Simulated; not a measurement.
Cell and atoms of amorphous Ti$_{24}$Si$_{24}$O$_{3}$:

```xyz
51
Lattice="9.5240 0.1657 -0.1704 0.1657 9.1781 -0.2800 -0.1704 -0.2800 8.8393" Properties=species:S:1:pos:R:3 pbc="T T T"
Ti     6.2818     1.8355     5.3771
Ti     9.3801     7.4228     2.1301
Ti     8.2982     0.2867     6.8515
Ti     8.3887     5.1722     4.2345
Ti     1.7836     9.0591     4.2326
Ti     3.5785     3.6482    -0.0309
Ti     4.6931     7.5245     2.4060
Ti     3.4473     5.7101     4.7317
Ti     7.0480     7.4334    -0.3281
Ti     9.3229     2.4346     4.6114
Ti     5.3598     0.8838     0.8895
Ti     1.2839     4.8405     6.6014
Ti     2.2274     6.2994     0.4256
Ti     7.3501     2.3026     2.8248
Ti     1.3263     4.4120     2.7633
Ti     2.3603     8.8859     1.2058
Ti     1.3977     1.9370     7.0690
Ti     4.3208     3.5886     6.1878
Ti     8.0904     3.8444     7.0379
Ti     5.8674     4.5820     3.8884
Ti     6.5983     7.6318     4.8003
Ti     3.9797     2.6418     3.0762
Ti     8.1760     4.5126     1.2968
Ti     1.8752     7.7569     6.8899
Si     8.3451     0.0531     4.2711
Si     5.7026    -0.1195     7.2255
Si     9.6500     8.6500    -0.2254
Si     5.7358     3.5541     1.3892
Si     8.6800     6.8241     6.2769
Si     3.1659     0.7027     8.2453
Si     4.0991     8.1181     5.3820
Si     5.7521     2.3835     7.8794
Si     2.3038     6.9192     2.8166
Si     7.8419     1.9589     0.3521
Si     4.3057     7.8739    -0.1629
Si     0.0998     0.7830     2.5171
Si     3.6246     5.6799     7.3326
Si     0.9423     3.9648     0.1039
Si     3.6404     1.3238     5.3758
Si     5.9329     5.6642     6.3375
Si     7.3446     8.8656     1.7710
Si     0.9026     6.5911     4.6753
Si     5.4069     0.5115     3.5125
Si     6.9701     6.4209     2.4304
Si     2.1833     3.1198     4.8594
Si     2.0132     2.1592     1.3804
Si     9.0942     5.8793     8.4581
Si     3.8860     5.0865     2.1655
O      8.9456     2.1231     6.5582
O      9.0532     3.7289     2.9558
O      7.3933     3.3539     4.7673
```

All values below come from PBE, scalar-relativistic without spin-orbit coupling (plane waves to 420 eV, PAW). The usual formal charges leave 186 electrons over, so the level spacing at the Fermi energy parts defect or band states and needn't be the band gap.

Preparation: random packing, a CHGNet melt and quench, and a DFT relaxation. O atoms were pushed apart under 1.9 Å during the dynamics, to hinder bonds among them. The hot cell started wider than the set density and was brought back towards it in steps. It is the lowest in DFT energy of 2 quenches. It is a model cell: composition and starting density were chosen by hand, and all elements were melted together. No dispersion term was used. Its density started from a set value of 3.93 and ended at 4.03 g/cm³. The quench (nominally 240 K/ps over its main leg) was far faster than any real one, so the model tends to hold more defects than a real film. A cell of this size samples the disorder only roughly. Volume and shape were free in the relaxation. Stress components on the final sampling reach 0.5 GPa. On a 2×2×2 Γ-centred mesh force components of up to 0.20 eV/Å stay, since the relaxation ran on one k-point at (1/4, 1/4, 1/4).

Cut-offs for bonds: Ti-Ti 3.12 Å, Ti-Si 2.78 Å, Ti-O 2.49 Å, Si-Si 2.60 Å, Si-O 2.12 Å, O-O 1.58 Å. Two cations that share two anions don't count as bonded, nor two that share one unless they lie closer than Ti-Ti 3.04 Å, Ti-Si 2.71 Å, Si-Si 2.38 Å.

Task: Give the coordination numbers, mean bond lengths and angles.

Result: 
```json
{
 "Mean coordination of Ti by anions": "0.62 (14 with 0, 6 with 1, 3 with 2, 1 with 3); 176 close contacts or bonds to cations besides",
 "Mean coordination of Si by anions": "0.00 (24 with 0); 156 close contacts or bonds to cations besides",
 "Mean coordination of O": "5.00 (1 with 4, 1 with 5, 1 with 6)",
 "Mean Ti-Si close contact": "2.626 Å (spread 0.078 Å, 114 counted)",
 "Mean Ti-Ti close contact": "2.924 Å (spread 0.125 Å, 31 counted)",
 "Mean Si-Si bond": "2.474 Å (spread 0.067 Å, 21 counted)",
 "Mean Ti-O bond": "2.096 Å (spread 0.120 Å, 15 counted)",
 "Bond angle at Ti": "mean 97.4°, spread 32.9°",
 "Bond angle at Si": "mean 98.8°, spread 31.5°",
 "Bond angle at O": "mean 105.7°, spread 26.7°"
}
```
